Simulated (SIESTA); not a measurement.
Variants of one calculation on a (001) slab of Mg3Sb2 (cut from a parent of space group no. 164; 5 atoms in the cell)

```xyz
5
Lattice="4.6864 0.0000 0.0000 -2.3432 4.0585 0.0000 0.0000 0.0000 15.3122" Properties=species:S:1:pos:R:3 pbc="T T T"
Mg     0.0000     0.0000     7.6561
Mg     0.0000     2.7057    10.3122
Mg     2.3432     1.3528     5.0000
Sb     0.0000     2.7057     6.0034
Sb     2.3432     1.3528     9.3088
```

Base run A: GGA PBEsol, numerical atomic orbitals TZP, PseudoDojo PBEsol standard norm-conserving potentials (rewritten from UPF to PSML) (SIESTA 5.4.2), self-consistent single point.

Its settings: XC.functional = GGA; XC.authors = PBEsol; potentials = PseudoDojo PBEsol standard; PAO.BasisSize = TZP; PAO.EnergyShift = 0.01 Ry; MeshCutoff = 300 Ry; kgrid.MonkhorstPack = 7 7 1; OccupationFunction = FD; ElectronicTemperature = 100 meV; Slab.DipoleCorrection = vacuum; MaxSCFIterations = 150; SCF.Mixer.Method = Broyden; SCF.Mixer.Weight = 0.25; SCF.Mixer.History = 8; SCF.DM.Tolerance = 1.0E-05.

The starting cell comes from a database of computed structures (which also holds hypothetical and non-ambient phases and stackings), without a prior relaxation at this level. The slab is cut from that crystal, and its faces are unrelaxed. Its lattice was rescaled in the plane by a random factor within 2.5 % of one. Spin-orbit coupling is off. Values carry the incompleteness of an atom-centred basis.

ΔF is the free energy per atom less that of run A. A dash stands where there is no value to compare (another energy zero or no entropy term, no result, no spin, no clean gap, or a mesh too coarse for one). Total energies depend on the potentials, the functional and any Hubbard or dispersion term, so they are compared only between runs that share all of them.

| run | change | ΔF (meV/atom) | largest force (eV/Å) | gap on the mesh (eV) | k-points |
|---|---|---|---|---|---|
| A | base | 0.00 | 0.446 | 0.185 | 25 |
| B | vacuum of 15 angstrom (first run: 10 Å) | 0.23 | 0.539 | 0.185 | 25 |
| C | MeshCutoff: 300 Ry → 210 Ry | -23.3 | 0.471 | 0.185 | 25 |
| D | vacuum of 18 angstrom (first run: 10 Å); Slab.DipoleCorrection: vacuum → default | 0.58 | 0.496 | 0.184 | 25 |
| E | kgrid.MonkhorstPack: 7 7 1 → 9 9 1 | -1.52 | 0.445 | – | 41 |
| F | MaxSCFIterations: 150 → 300; SCF.Mixer.History: 8 → 15 | 0.00 | 0.446 | 0.185 | 25 |
| G | GridCellSampling: default → [0.5 0.5 0.0, 0.5 0.0 0.5, 0.0 0.5 0.5] | 0.59 | 0.486 | 0.185 | 25 |
| H | PAO.SplitNorm: default → 0.2 | 0.18 | 0.450 | 0.185 | 25 |
| I | XC.authors: PBEsol → AM05; pseudopotentials: PseudoDojo PBEsol standard → PseudoDojo PBE standard [GGA AM05] | – | 0.424 | 0.181 | 25 |

Run E against A: The free energy falls by 1.5 meV/atom and the largest force hardly changes (0.446 to 0.445 eV/Å). The finer mesh gives no gap to compare, so the 0.185 eV of run A belongs to its 7 × 7 mesh and isn't a converged gap.

Run G against A: The free energy is nearly the same (within 1 meV/atom), the largest force goes from 0.446 to 0.486 eV/Å and the gap on the mesh stays at 0.185 eV. The forces thus depend on how the atoms sit on the real-space grid, which also changes with the cell height, so the force changes in runs B and D can't be put down to the vacuum.
